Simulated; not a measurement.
Run on Zn3N2 (P1, 40 atoms in the cell): relaxation of the atoms.

Computed with revPBE, PAW files made with PBE (plane waves).

Input as run:

Input:
```yaml
crystal:
  lattice:
    - [-4.773962, 4.773962, 4.773962]
    - [4.773962, -4.773962, 4.773962]
    - [4.773962, 4.773962, -4.773962]
  atoms:
    - { symbol: N, position: [0.502826, 0.497765, 0.499104] }
    - { symbol: N, position: [0.503977, 0.005171, -0.000898] }
    - { symbol: N, position: [0.000526, -0.000902, 0.497631] }
    - { symbol: N, position: [-0.000352, 0.499645, -0.002609] }
    - { symbol: N, position: [0.247620, 0.714128, 0.467474] }
    - { symbol: N, position: [0.746939, 0.777693, 0.029384] }
    - { symbol: N, position: [0.464296, 0.246747, 0.717013] }
    - { symbol: N, position: [0.037102, 0.755142, 0.788105] }
    - { symbol: N, position: [0.720343, 0.468667, 0.247608] }
    - { symbol: N, position: [0.785399, 0.030366, 0.750990] }
    - { symbol: N, position: [0.752135, 0.283801, 0.535139] }
    - { symbol: N, position: [0.254841, 0.218814, 0.969625] }
    - { symbol: N, position: [0.535639, 0.753748, 0.283740] }
    - { symbol: N, position: [0.973352, 0.255149, 0.220019] }
    - { symbol: N, position: [0.286978, 0.535975, 0.752077] }
    - { symbol: N, position: [0.215052, 0.967766, 0.250268] }
    - { symbol: Zn, position: [0.532939, 0.770144, 0.539436] }
    - { symbol: Zn, position: [0.726950, 0.994858, 0.952601] }
    - { symbol: Zn, position: [0.768721, 0.720635, 0.262416] }
    - { symbol: Zn, position: [0.963259, 0.506872, 0.238356] }
    - { symbol: Zn, position: [0.546596, 0.536874, 0.770717] }
    - { symbol: Zn, position: [0.956493, 0.728363, 0.991072] }
    - { symbol: Zn, position: [0.259751, 0.770845, 0.730711] }
    - { symbol: Zn, position: [0.236172, 0.959924, 0.507826] }
    - { symbol: Zn, position: [0.771320, 0.544397, 0.534367] }
    - { symbol: Zn, position: [0.987553, 0.951491, 0.723538] }
    - { symbol: Zn, position: [0.717371, 0.255976, 0.767843] }
    - { symbol: Zn, position: [0.502977, 0.235150, 0.960788] }
    - { symbol: Zn, position: [0.464241, 0.232433, 0.457756] }
    - { symbol: Zn, position: [0.275189, 0.007080, 0.046404] }
    - { symbol: Zn, position: [0.232384, 0.278048, 0.740372] }
    - { symbol: Zn, position: [0.035477, 0.490292, 0.759820] }
    - { symbol: Zn, position: [0.455927, 0.466311, 0.227982] }
    - { symbol: Zn, position: [0.038783, 0.266135, 0.005432] }
    - { symbol: Zn, position: [0.737027, 0.231152, 0.277861] }
    - { symbol: Zn, position: [0.760603, 0.041286, 0.494647] }
    - { symbol: Zn, position: [0.230631, 0.458296, 0.466686] }
    - { symbol: Zn, position: [0.010548, 0.040333, 0.272007] }
    - { symbol: Zn, position: [0.271379, 0.738535, 0.226166] }
    - { symbol: Zn, position: [0.491038, 0.764895, 0.040525] }
basis:
  ecutwfc: 420.0 eV
kpoints:
  mp_grid: { grid: [3, 3, 3] }
hamiltonian:
  xc: revpbe
  pseudopotentials: { paw: { folder: ./paw }, kind: paw }
scf:
  occupations: { method: cold, width: 0.05 eV }
relax:
  f_tol: 0.005
output:
  forces: true
  eigenvalues: true
  stress: true
```

Log, with long lists cut:

```
   [... SCF lines of the steps left out ...]
relax step   1: F+E_penalty+E_count = -85901.56789581 eV  Δ(F+E_penalty+E_count) = +0.000e0 eV  max|allowed force component| = 1.135e0 eV/Å  Δτ_max = 0.0000 Å  (10 SCF iters, dr2 threshold 6.25e-7 eV, accepted)
relax step   2: F+E_penalty+E_count = -85902.04039758 eV  Δ(F+E_penalty+E_count) = -4.725e-1 eV  max|allowed force component| = 7.589e-1 eV/Å  Δτ_max = 0.0312 Å  (6 SCF iters, dr2 threshold 8.05e-5 eV, accepted)
relax step   3: F+E_penalty+E_count = -85902.63386525 eV  Δ(F+E_penalty+E_count) = -5.935e-1 eV  max|allowed force component| = 1.703e-2 eV/Å  Δτ_max = 0.1186 Å  (6 SCF iters, dr2 threshold 3.60e-5 eV, accepted)
relax step   4: F+E_penalty+E_count = -85902.63386800 eV  Δ(F+E_penalty+E_count) = -2.747e-6 eV  max|allowed force component| = 1.713e-2 eV/Å  Δτ_max = 0.0000 Å  (5 SCF iters, accepted)
relax step   5: F+E_penalty+E_count = -85902.63456228 eV  Δ(F+E_penalty+E_count) = -6.943e-4 eV  max|allowed force component| = 2.886e-3 eV/Å  Δτ_max = 0.0078 Å  (8 SCF iters, accepted)
Stability not checked (fill_not_monotonic)
Free energy (F): -85902.634562 eV
Internal energy: -85902.637347 eV  (E = F + TS)
E sigma→0 (E₀):  -85902.635491 eV
Entropy (-TS):   0.002785 eV (0.070 meV/atom)
Fermi energy:    11.089619 eV
--- Forces (eV/Å), atoms counted from 1 ---
  atom   1  N      0.00139887    -0.00056290     0.00008562
  atom   2  N      0.00154041     0.00000005    -0.00126007
  atom   3  N      0.00055724     0.00086010     0.00045836
  atom   4  N     -0.00020970    -0.00019972    -0.00150248
  atom   5  N      0.00197974    -0.00031702    -0.00122642
   [... 31 lines left out ...]
   [... lines left out ...]
    - { symbol: Zn, position: [0.2272031573579279, 0.4494641117823449, 0.4737392016794714] }
    - { symbol: Zn, position: [0.024267086075527772, 0.05053616970589128, 0.2777500307037186] }
    - { symbol: Zn, position: [0.2727358525997384, 0.7464961732588871, 0.2222184392581789] }
    - { symbol: Zn, position: [0.47572149359058413, 0.7535212365253687, 0.026313206831810848] }
```

The run converged. 

Summary of the result:
| Item | Value |
|---|---|
| Free energy E − TS (on the zero of these files) | -85902.6346 eV |
| Fermi level (on the code's own zero) | 11.09 eV |
| Pressure | 17.79 GPa |
| Largest force (vector length) | 0.003 eV/Å |
| Relaxation steps | 5 |

The starting cell was generated: these elements placed on a structure prototype, without a prior relaxation; it need not be a known phase or ordering of this composition. Its lattice was rescaled by a random factor within 2.5 % of one. For this run, on top of that: atoms moved at random. The program's pressure includes its estimate of the finite-basis (Pulay) stress. The run gives no clean gap (levels at the Fermi energy touch, overlap or are partly filled at this smearing), which alone does not show that the compound is a metal.

Cost on one core of a shared machine: roughly 10 min.
